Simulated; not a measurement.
Start of a relaxation of rock salt SnTe, (001) cell, strained to NaI (held in plane at the lattice of NaI):

```
CELL_PARAMETERS angstrom
      4.61741     0.00000     0.00000
      0.00000     4.61741     0.00000
      0.00000     0.00000     6.32600
ATOMIC_POSITIONS crystal
  Sn 0.00000 0.00000 0.00000
  Te 0.50000 0.50000 0.00000
  Sn 0.50000 0.50000 0.50000
  Te 0.00000 0.00000 0.50000
```

These are PBE (plane waves to 420 eV, PAW) values and carry that method's errors. Spin–orbit coupling is left out. Its k-point mesh 7×7×5, Fermi–Dirac width 0.01 eV.

Held fixed: cell quantities a, b, angles; free forces relaxed under 0.01 eV/Å.

Problem. What does it relax into, and how much energy is released?

Solution. The energy falls by 0.007 eV, and the end has space group I4/mmm, which the start had and the run cannot lower.

```
CELL_PARAMETERS angstrom
      4.61741     0.00000     0.00000
      0.00000     4.61741     0.00000
      0.00000     0.00000     6.40230
ATOMIC_POSITIONS crystal
  Sn 0.00000 0.00000 0.00000
  Te 0.50000 0.50000 0.00000
  Sn 0.50000 0.50000 0.50000
  Te 0.00000 0.00000 0.50000
```
